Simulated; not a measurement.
Base system: BeSe in the zinc blende structure (space group F-43m, No. 216; a = 5.178 Å). Axes: x, y, z lie along the cube axes.

The values are results of PBE (PAW, no spin-orbit coupling), not measurements.

Free-standing slabs (2 atom(s) a layer) normal to [110] with 15 Å of vacuum; in-plane cell held at bulk.

One change was made to it. Results:

```json
[
 {"quantity": "smallest direct gap", "base": "4.22 eV", "after": "2.93 eV"},
 {"quantity": "excess energy per area of both faces (slab less bulk energy over the cell's area: twice a surface energy)", "base": "–", "after": "0.99 J/m²"},
 {"quantity": "valence-band top at Γ (three highest levels, from the VBM)", "base": "0.00, 0.00, 0.00 eV", "after": "0.00, -0.27, -0.38 eV"}
]
```

### Question
Name the change that was made.
A) 5 layers
B) 2 layers
C) 4 layers
D) 6 layers

### Answer
A, 5 layers. For comparison, the valence-band top at Γ in the other runs: 2 layers gives 0.00, -0.67, -1.34 eV; 4 layers gives 0.00, -0.33, -0.54 eV; 6 layers gives 0.00, -0.22, -0.26 eV.

The excess energy carries the mismatch between the slab's and the bulk's meshes. Whether these cells are dynamically stable was not tested.
